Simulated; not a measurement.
GaN under a change: 4 layers

Consider GaN in the zinc blende structure (space group F-43m, No. 216; a = 4.549 Å). Axes: x, y, z lie along the cube axes.

Perturbation: a free-standing slab of 4 layers (8 atoms, 2 a layer) is cut normal to [110], with 15 Å of vacuum and the in-plane cell held at bulk.

The values are results of PBE (PAW, no SOC), not measurements. k-mesh 10×7×1 (Γ-centred); smearing 0.05 eV (Fermi–Dirac), for the changed cell.

The shortest interatomic distance drops by 0.1051 Å (1.970 Å → 1.864 Å) and the band gap decreases by 0.02 eV (1.54 eV → 1.52 eV). The gap character is indirect, Γ–Z (60 % along) → Γ and the excess energy per area of both faces (slab less bulk energy over the cell's area: twice a surface energy) is 3.35 J/m². The thickness between the outermost nuclei amounts to 4.89 Å and the change of the spacing d12 from its bulk value of 1.608 Å is -8.5 %. The change of the spacing d23 from its bulk value of 1.608 Å comes out as +5.1 %.

Slab and bulk use different k-meshes, which limits the precision of the excess energy. Whether these cells are dynamically stable was not tested. This is not the structure that GaN has at room temperature and ambient pressure. k-point labels follow each cell's own Brillouin zone.
